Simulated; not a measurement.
Consider ScAl3 in the Cu3Au type structure (space group Pm-3m, No. 221; a = 4.1066 Å; relaxed with 0.1 eV smearing). Axes: x, y, z lie along the cube axes.

Level of theory: PBE, PAW, 420 eV (no spin-orbit coupling), earlier PAW set.

A first run, uniaxial strain ε_xx = +1.17 %, gives secant values C11 ≈ 170 GPa and C12 ≈ 38 GPa from its stress. A second run applies biaxial strain +2.33 %, plane normal [001], relaxed out of plane.

What does linear elasticity predict for −ε⊥/ε∥ in the second run, and what does the run give?

Linear elasticity: 2 C12/C11 = 0.45. The run gives 0.46; any difference comes from nonlinear terms at these strains and numerical noise.

Stability against distortions was not tested. All final runs are without spin polarisation.
